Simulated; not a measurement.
Starting geometry of a relaxation of a model of amorphous Si24O48Li, as a machine-learned potential (CHGNet) left it. It is a model cell: composition and starting density were chosen by hand, and all elements were melted together. Formal charges leave 1 electron over.

```
LiO48Si24
1.0
   10.30287     0.00000     0.00000
    0.00000    10.30287     0.00000
    0.00000     0.00000    10.30287
Si O Li
24 48 1
Direct
  0.37237   0.11689   0.10587
  0.20148   0.04969   0.32214
  0.95893   0.20141   0.42117
  0.08843   0.94446   0.82641
  0.31800   0.85421   0.97739
  0.46189   0.96842   0.45675
  0.01695   0.82936   0.24816
  0.99116   0.58446   0.05664
  0.60330   0.78692   0.25744
  0.88857   0.33383   0.16705
  0.86070   0.75352   0.86910
  0.58503   0.30798   0.17315
  0.32781   0.84424   0.69249
  0.43744   0.33906   0.93152
  0.81024   0.23334   0.66240
  0.45046   0.54403   0.26684
  0.27927   0.55231   0.03512
  0.70072   0.64074   0.66079
  0.74048   0.02786   0.50309
  0.90474   0.16302   0.92787
  0.82435   0.74304   0.44160
  0.57411   0.39512   0.68934
  0.79080   0.93698   0.09093
  0.42926   0.60836   0.55805
  0.96164   0.30744   0.30495
  0.66818   0.50900   0.74380
  0.79764   0.06457   0.99533
  0.39254   0.96338   0.06720
  0.58878   0.06831   0.46308
  0.91495   0.93770   0.19061
  0.39342   0.59342   0.40533
  0.96953   0.76861   0.38756
  0.31785   0.69423   0.63306
  0.16988   0.90780   0.95722
  0.33570   0.04490   0.40525
  0.79797   0.81051   0.00017
  0.02448   0.08828   0.85325
  0.02800   0.71151   0.14423
  0.50128   0.85027   0.36112
  0.39143   0.84155   0.83746
  0.45414   0.45615   0.60449
  0.33137   0.49770   0.17519
  0.30840   0.70746   0.03431
  0.92575   0.61694   0.91527
  0.54019   0.40941   0.29162
  0.56831   0.68068   0.58314
  0.52755   0.66230   0.19260
  0.81654   0.62818   0.55138
  0.50813   0.30164   0.79565
  0.55485   0.37291   0.03374
  0.72776   0.71165   0.32121
  0.83712   0.25728   0.81621
  0.35175   0.47140   0.91813
  0.73875   0.28453   0.18903
  0.67593   0.30622   0.60217
  0.15358   0.90421   0.27894
  0.18837   0.92324   0.70219
  0.35689   0.21119   0.97902
  0.89442   0.48859   0.13759
  0.95554   0.25501   0.04649
  0.96915   0.84535   0.80197
  0.23969   0.13253   0.19193
  0.49995   0.17341   0.18813
  0.76479   0.87467   0.50713
  0.77129   0.08010   0.64874
  0.83362   0.10408   0.40038
  0.09403   0.12042   0.41415
  0.43037   0.92415   0.60350
  0.65557   0.91107   0.17173
  0.12777   0.51330   0.02430
  0.74068   0.74626   0.76802
  0.93243   0.26785   0.56516
  0.56347   0.26557   0.44409
```

All values below come from PBE, scalar-relativistic without spin-orbit coupling (plane waves to 420 eV, PAW). Sampling: the zone centre alone; Fermi-Dirac width 0.02 eV; collinear spin, started from a total moment of 1 μB (the moments died out: the odd electron is smeared equally over both spin channels, which is not the state with one unpaired spin). One k-point is coarse where levels lie close to the Fermi energy, as here: forces can move by some tenths of an eV/Å on a denser mesh. The cell may change its volume, not its shape.

Cut-offs for bonds: Si-Si 2.60 Å, Si-O 1.90 Å, Si-Li 2.65 Å, O-O 1.58 Å, O-Li 2.33 Å, Li-Li 2.86 Å. Two cations that share two anions don't count as bonded, nor two that share one unless they lie closer than Si-Si 2.38 Å, Si-Li 2.58 Å, Li-Li 2.78 Å.

Question: What does the relaxation do?

Answer: The energy falls by 3 meV/atom in 9 steps, and the largest force component goes from 0.24 to 0.026 eV/Å. Self-consistency was reached. The volume changes by +3.4 %, to 1131.1 Å³ (most of the energy change is a step where a fresh plane-wave basis is taken at the new cell, not a gain from relaxing). Stress components of up to 1.2 GPa stay. Mean coordination at one set of cut-offs (metal atoms count anions alone where O, N, F or Cl are present): Si 4.00 to 4.00, O 2.06 to 2.06, Li 3.00 to 3.00.

Question: How do the atoms move (Å, apart from the cell's own change and a common shift)?

Answer: 
```tsv
atom	dx	dy	dz
O53	0.04	0.10	0.07
O49	0.01	0.10	0.07
O70	0.07	0.10	0.02
Si17	0.05	0.10	0.05
O59	0.10	-0.05	-0.01
O58	-0.01	0.11	0.04
O71	0.09	-0.06	-0.01
Si14	0.01	0.09	0.06
O52	-0.02	-0.10	-0.03
O43	0.05	0.09	0.03
O28	-0.01	0.08	-0.06
O42	0.00	0.09	0.05
O26	0.08	-0.01	-0.05
O35	-0.02	-0.07	-0.06
O56	-0.07	0.03	-0.06
O60	-0.07	-0.05	-0.02
O72	-0.04	-0.07	-0.03
O69	-0.03	-0.06	-0.06
O55	-0.03	-0.06	0.05
O31	0.06	0.01	0.05
O50	-0.01	0.06	0.05
O25	-0.05	-0.06	-0.02
O30	-0.07	-0.04	-0.01
Si20	-0.03	-0.07	-0.01
O37	-0.03	-0.06	0.02
O65	0.00	-0.04	-0.06
O61	0.04	-0.05	0.04
O46	0.02	0.02	0.06
Si3	-0.04	-0.05	-0.03
O64	-0.04	-0.01	-0.05
Si15	-0.02	-0.06	-0.02
Si23	-0.03	-0.05	-0.03
O48	-0.02	0.04	-0.05
O41	0.06	0.01	0.02
O27	-0.03	-0.06	-0.01
O68	-0.05	0.00	-0.04
Si1	0.00	0.06	-0.01
Si24	0.04	0.00	0.04
O66	-0.03	-0.04	-0.03
O51	0.03	0.02	-0.05
Si5	0.01	0.06	-0.01
O44	0.03	0.00	0.05
O54	-0.02	0.05	-0.01
O47	0.01	-0.02	0.05
Si19	-0.03	-0.02	-0.04
O67	-0.02	0.00	-0.05
Li73	0.00	-0.02	0.05
Si11	0.04	-0.03	0.02
Si16	0.01	0.00	0.05
Si8	0.04	0.00	0.02
Si22	0.03	0.01	0.03
O33	0.04	0.01	0.02
Si7	-0.04	0.01	-0.01
Si21	-0.01	0.02	-0.04
O40	-0.02	0.04	-0.01
O45	-0.03	-0.02	0.02
Si2	-0.02	-0.01	-0.04
O39	0.04	-0.01	0.01
O63	0.01	0.02	-0.03
O57	-0.01	-0.03	0.02
O29	-0.03	-0.02	0.00
Si6	-0.02	-0.02	-0.02
O36	0.00	-0.03	-0.02
O32	-0.02	0.03	-0.01
Si10	-0.01	-0.03	-0.02
Si18	0.03	0.00	-0.01
O38	-0.03	0.00	0.02
Si4	0.00	-0.03	0.01
Si12	-0.01	0.03	0.01
O62	0.02	0.01	0.00
Si9	0.00	-0.01	0.00
O34	0.01	0.00	0.00
Si13	0.00	0.00	0.00
```
